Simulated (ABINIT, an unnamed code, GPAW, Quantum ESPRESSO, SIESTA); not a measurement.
Ir (Fm-3m, 1 atom in the cell) computed with different codes at matched settings

Self-consistent single point.

```
CELL_PARAMETERS angstrom
      0.00000     1.95067     1.95067
      1.95067     0.00000     1.95067
      1.95067     1.95067     0.00000
ATOMIC_POSITIONS crystal
  Ir 0.00000 0.00000 0.00000
```

Shared settings, as the unnamed code writes them: kpoints.mp_grid.grid = 14 14 14; scf.occupations.method = gaussian; scf.occupations.width = 0.01 Ry. Potentials and cutoffs stand in the table.

```json
[
 {"code": "ABINIT", "model": "PBEsol, PAW (JTH v2.0 PBE PAW, files made for PBE)", "pressure (GPa)": "-17.91", "cutoff": "20 Ha"},
 {"code": "SIESTA", "model": "GGA PBEsol, numerical atomic orbitals TZP, PseudoDojo PBEsol standard norm-conserving potentials (rewritten from UPF to PSML)", "pressure (GPa)": "-23.12", "cutoff": "grid 300 Ry"},
 {"code": "GPAW", "model": "PBEsol, GPAW PAW datasets PBEsol (made by gpaw-setup)", "pressure (GPa)": "-19.47", "cutoff": "550 eV"},
 {"code": "unnamed code", "model": "PBEsol, PAW files made with PBE", "pressure (GPa)": "-18.39", "cutoff": "default"},
 {"code": "Quantum ESPRESSO", "model": "PBEsol, PSlibrary PAW (PBE) pseudopotentials", "pressure (GPa)": "-18.82", "cutoff": "35 Ry"}
]
```

On the unnamed code's run: spin-orbit coupling is off. Spin polarisation is off.

The spread over the programs that give each value: pressure within 5.21 GPa.

SIESTA uses small atom-centred bases, whose incompleteness enters pressures, forces and empty levels differently from a plane-wave cutoff. The unnamed code's pressure is given at a fixed set of plane waves, as the other plane-wave codes print theirs; with its correction for the finite basis it is -18.33 GPa. In the pressure, SIESTA lies more than 1 GPa from the median of the plane-wave programs.

The starting cell comes from a database of computed structures (which also holds hypothetical and non-ambient phases and stackings), without a prior relaxation at this level. Its lattice was rescaled by a random factor within 2.5 % of one.

Left out of this page: Elk and FLEUR (not drawn, or without a comparable value).

Keys are those of the unnamed code.
